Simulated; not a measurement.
A self-consistent single point of Mo2Rh (Fmm2, 3 atoms in the cell) with the unnamed code.

Method of the run: PBEsol, default PAW files made with PBE (plane waves; the unnamed code).

The change in words: lattice scaled by 0.98; kpoints.mp_grid.grid: 12 12 12 → 20 20 20. Reference geometry:
```xyz
3
Lattice="0.0000 1.9678 6.1902 1.8697 0.0000 6.1902 1.8697 1.9678 0.0000" Properties=species:S:1:pos:R:3 pbc="T T T"
Mo     1.8697     1.9678     4.2665
Mo     1.8697     1.9678     8.1639
Rh     0.0000     0.0000     0.0000
```

Reference input (self-consistent single point, DFT, PBEsol, plane waves, default PAW files made with PBE): basis.ecutwfc = 420 eV; kpoints.mp_grid.grid = 12 12 12; hamiltonian.xc = pbesol; hamiltonian.pseudopotentials = {kind: paw} (the program's default PAW files); scf.occupations.method = gaussian; scf.occupations.width = 0.1 eV. This run's input differs from it in these lines:

Unnamed-code input:
```diff
@@ -3,5 +3,5 @@
   lattice:
-    - [0.000000, 1.967829, 6.190179]
-    - [1.869704, 0.000000, 6.190179]
-    - [1.869704, 1.967829, 0.000000]
+    - [0.000000, 1.928472, 6.066375]
+    - [1.832310, 0.000000, 6.066375]
+    - [1.832310, 1.928472, 0.000000]
   atoms:
@@ -13,3 +13,3 @@
 kpoints:
-  mp_grid: { grid: [12, 12, 12] }
+  mp_grid: { grid: [20, 20, 20] }
 hamiltonian:
```

The program printed (abridged):

```
SCF iter   1: F=—  HF=-16133.828592 eV  |F-HF|=—  |Δ(HF+E_count)|=         —  Δρ=1.34e-2  dr2=1.93e-1  ethr=1.77e-3  ⟨swp⟩=5.2  Hψ=114630  notcnv=0
all-band conjugate gradients solve this SCF's bands
preconditioner: auto → Kerker (q_TF=auto, 2.750 Å⁻¹)
SCF iter   2: F=—  HF=-16133.816220 eV  |F-HF|=—  |Δ(HF+E_count)|=   1.24e-2  Δρ=6.94e-3  dr2=6.90e-2  ethr=4.28e-4  ⟨swp⟩=1.0  Hψ=40810  notcnv=0
   [... lines left out ...]
SCF iter   4: F=—  HF=-16133.807916 eV  |F-HF|=—  |Δ(HF+E_count)|=   4.00e-4  Δρ=2.89e-4  dr2=5.94e-5  ethr=5.89e-6  ⟨swp⟩=2.0  Hψ=41033  notcnv=0
SCF iter   5: F=—  HF=-16133.807916 eV  |F-HF|=—  |Δ(HF+E_count)|=   1.70e-7  Δρ=7.70e-5  dr2=3.96e-6  ethr=1.32e-7  ⟨swp⟩=2.0  Hψ=43385  notcnv=0  defer=34
SCF iter   6: F=—  HF=-16133.807915 eV  |F-HF|=—  |Δ(HF+E_count)|=   6.78e-7  Δρ=2.47e-5  dr2=1.55e-7  ethr=8.80e-9  ⟨swp⟩=2.0  Hψ=42430  notcnv=0  defer=38
SCF iter   7: F=-16133.807915 eV  HF=-16133.807915 eV  |F-HF|=3.51e-9  |Δ(HF+E_count)|=   2.04e-8  Δρ=5.18e-6  dr2=7.62e-9  ethr=2.22e-10  ⟨swp⟩=5.7  Hψ=120688  notcnv=0
SCF 1 converged in 7 iterations: F = -16133.807915 eV  dr2 = 7.62e-9
Free energy (F): -16133.807915 eV
Internal energy: -16133.802331 eV  (E = F + TS)
E sigma→0 (E₀):  -16133.805123 eV
Entropy (-TS):   -0.005584 eV (-1.861 meV/atom)
Fermi energy:    22.572310 eV
--- Forces (eV/Å), atoms counted from 1 ---
  atom   1  Mo     0.00000000     0.00000000    -0.75029143
  atom   2  Mo     0.00000000     0.00000000     0.51621258
  atom   3  Rh     0.00000000     0.00000000     0.23407158
--- Stress (GPa, compression-positive) ---
       10.858419       0.000000       0.000000
        0.000000       8.634111       0.000000
        0.000000       0.000000       8.893670
  P = ⅓ Tr σ = 9.4621 GPa (94.621 kbar)
  The stress holds the Pulay correction. Without it, at fixed plane waves, as pw.x and ABINIT print it: P = 9.4059 GPa
```

The run converged in 7 iterations. Against the reference run the free energy falls by 2.4 meV/atom, the pressure goes from -7.94 to 9.46 GPa and the largest force goes from 0.501 to 0.750 eV/Å. The k-point mesh changed along with the volume, and its effect on the energy can be as large as this small difference, so the fall doesn't show that compression lowers the energy.

The starting cell comes from a database of computed structures (which also holds hypothetical and non-ambient phases and stackings), without a prior relaxation at this level. Its lattice was rescaled by up to half a per cent. One atom was moved a little off its site on purpose. For this run, on top of that: lattice scaled by 0.98. Spin polarisation is off. With a pressure of about 9 GPa the cell is away from its equilibrium volume at this level. The unnamed code's pressure includes its estimate of the finite-basis (Pulay) stress.

Cost on one core of a shared machine: roughly 3 min.
